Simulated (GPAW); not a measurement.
**Convergence study of the plane-wave cutoff for Sn (R-3m, 2 atoms in the cell)**

```
CELL_PARAMETERS angstrom
      0.00000     3.25423     3.25423
      3.25423     0.00000     3.25423
      3.25423     3.25423     0.00000
ATOMIC_POSITIONS crystal
  Sn 0.00443 0.00443 0.00443
  Sn 0.25000 0.25000 0.25000
```

Method of the run: PBE, GPAW PAW datasets PBE (gpaw-data 1.0.1) (plane waves; GPAW).

Base settings: mode = pw; ecut = 600 eV; xc = PBE; kpts = 3 3 3; mesh shift (steps) = 0 0 0; occupations.name = fermi-dirac; occupations.width = 0.02 eV; nbands = -4; convergence.bands = -2; symmetry.symmorphic = false.

Moved along: nbands, convergence.bands.

The second cell is the first with its lattice scaled by 0.98.

The mesh stays at the base's, so the ladder's end is converged at best in this setting alone.

Only quantities that move along the ladder and can be compared are tabulated.

The count of work is k-points × plane waves × bands × iterations; it is no time. 

The starting cell has typed, rounded lattice constants, without a prior relaxation at this level. Its lattice was rescaled by up to half a per cent. One atom was moved a little off its site on purpose. In the base run, with a pressure of about 4 GPa the cell is away from its equilibrium volume at this level. Without a gap this mesh is coarse (it stands for a supercell whose shortest vector is 14 Å).

```csv
ecut,free energy less the last step's (meV/atom),energy of the compressed cell less the first (meV/atom),pressure (GPa),largest difference of a force vector from the last step's (eV/Å),count of work / last
210 eV,845.33,79.66,0.65,0.015,0.057
240 eV,786.94,77.11,3.67,0.009,0.063
270 eV,707.83,85.33,1.12,0.011,0.13
300 eV,559.73,91.08,-0.74,0.001,0.093
330 eV,394.96,84.96,-1.00,0.002,0.11
360 eV,260.62,68.99,-0.29,0.009,0.12
420 eV,82.65,74.64,2.14,0.013,0.16
480 eV,18.64,77.00,3.69,0.003,0.16
540 eV,3.03,76.46,4.27,0.000,0.23
600 eV,0.58,76.34,4.42,0.003,0.31
660 eV,0.41,76.35,4.43,0.001,0.31
720 eV,0.36,76.35,4.43,0.001,0.35
810 eV,0.20,76.35,4.43,0.002,0.43
900 eV,0.10,76.34,4.43,0.001,0.50
1050 eV,0.04,76.34,4.43,0.002,0.62
1200 eV,0.02,76.34,4.43,0.000,0.76
1440 eV,0.00,76.34,4.43,0.000,1.0
```

Coarsest ecut that holds the forces within 0.005 eV/Å of the last step, with all finer ones: 480 eV, at 0.16 of the last step's count of work; the step before is off by 0.013 eV/Å.

Coarsest ecut that holds the free energy within 0.5 meV/atom of the last step, with all finer ones: 660 eV, at 0.31 of the last step's count of work; the step before is off by 0.58 meV/atom.

Coarsest ecut that holds the energy of the compressed cell less the first within 1 meV/atom of the last step, with all finer ones: 480 eV, at 0.16 of the last step's count of work; the step before is off by 1.7 meV/atom.

The energy difference between the two cells stays within 1 meV/atom of the last step's from 480 eV on, the total only from 600 eV on: much of the error is common to both cells and cancels.

At the lowest cutoff the pressure lies 3.8 GPa under the last step's, the usual sign of Pulay stress in an incomplete plane-wave basis.
